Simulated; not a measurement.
**CdS: carrier doping**

Take CdS in the wurtzite structure (space group P6_3mc, No. 186; a = 4.197 Å, c = 6.830 Å) as the base.

Carriers are added at fixed cell with a uniform background; the Fermi–Dirac width is that of 300 K.

All numbers come from DFT with PBE, PAW potentials and a 420 eV plane-wave cutoff, no spin-orbit coupling, earlier PAW set.

Notes on the quantities. Fermi level from band edge: Fermi level relative to the doped band's edge (positive inside the band; to 0.05 eV).

```tsv
hole density (10^21 cm⁻³)	Fermi level from band edge (eV)
1	0.15
1.5	?
2	0.25
10	0.55
```

Problem. Fit E_F = C n^s, fitted as a line in log–log form (a parabolic band gives s = 2/3) to the rows shown and predict the withheld row.

Solution. Least squares on the printed values gives C = 0.16 eV, s = 0.55 (largest residual 0.02 eV); this predicts 0.20 eV, and the run gives 0.20 eV, in agreement.

Charged cell with a jellium background: band edges are those of the host's band count, energies are not comparable with the neutral cell, and many-body gap narrowing is missing. Whether these cells are dynamically stable was not tested.
